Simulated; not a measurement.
Starting structure for the (11-23) surface of hcp Cd in its 1x1 cell, outermost plane spacing 0.59 Å in the ideal cut.

```yaml
crystal:
  lattice:
    - [5.25683, 0.00000, 0.00000]
    - [2.62841, 7.30476, 0.00000]
    - [0.00000, 0.00000, 26.50000]
  atoms:
    - { symbol: Cd, position: [0.02548, 0.28237, 0.30967] }
    - { symbol: Cd, position: [0.40978, 0.84710, 0.33206] }
    - { symbol: Cd, position: [0.46075, 0.41184, 0.35445] }
    - { symbol: Cd, position: [0.84505, 0.97658, 0.37685] }
    - { symbol: Cd, position: [0.89601, 0.54131, 0.39924] }
    - { symbol: Cd, position: [0.28031, 0.10605, 0.42163] }
    - { symbol: Cd, position: [0.33127, 0.67078, 0.44402] }
    - { symbol: Cd, position: [0.71557, 0.23552, 0.46641] }
    - { symbol: Cd, position: [0.76654, 0.80026, 0.48880] }
    - { symbol: Cd, position: [0.15084, 0.36499, 0.51120] }
    - { symbol: Cd, position: [0.20180, 0.92973, 0.53359] }
    - { symbol: Cd, position: [0.58610, 0.49446, 0.55598] }
    - { symbol: Cd, position: [0.63707, 0.05920, 0.57837] }
    - { symbol: Cd, position: [0.02137, 0.62394, 0.60076] }
    - { symbol: Cd, position: [0.07233, 0.18867, 0.62315] }
    - { symbol: Cd, position: [0.45663, 0.75341, 0.64555] }
    - { symbol: Cd, position: [0.50759, 0.31814, 0.66794] }
    - { symbol: Cd, position: [0.89189, 0.88288, 0.69033] }
```

The numbers are results of PBE (plane waves to 420 eV, PAW), not measurements.

Model: 18-atom slab, 10.1 Å thick at the start (thin: gaps and levels are the slab's own), 8x5x1 mesh, Fermi-Dirac 0.1 eV, dipole correction, all atoms relaxed; start symmetry kept, larger cells not searched; no spin, no spin-orbit, no U.

Problem. Which atoms move most when this structure relaxes, how far, and what energy is gained?

Solution. the energy falls by 0.96 eV. Moves over a fifth of the largest (Å, atoms counted from 1):

```csv
atom,Δx,Δy,Δz
Cd5,0.07,0.92,-0.90
Cd14,-0.07,-0.92,0.90
Cd4,-0.77,0.63,-0.83
Cd15,0.77,-0.63,0.83
Cd1,0.09,-0.08,0.90
Cd18,-0.09,0.08,-0.90
Cd2,-0.79,0.14,0.20
Cd17,0.79,-0.14,-0.20
Cd6,0.01,-0.29,0.60
Cd13,-0.01,0.29,-0.60
Cd8,0.09,0.24,-0.42
Cd11,-0.09,-0.24,0.42
Cd3,0.07,0.38,-0.28
Cd16,-0.07,-0.38,0.28
```

Path of the relaxation:

```tsv
step	E − E_final (eV)	largest force component (eV/Å)
1	0.956	0.282
3	0.588	0.120
5	0.376	0.079
7	0.207	0.085
8	0.138	0.190
10	0.016	0.039
12	0.001	0.014
14	0.000	0.009
```
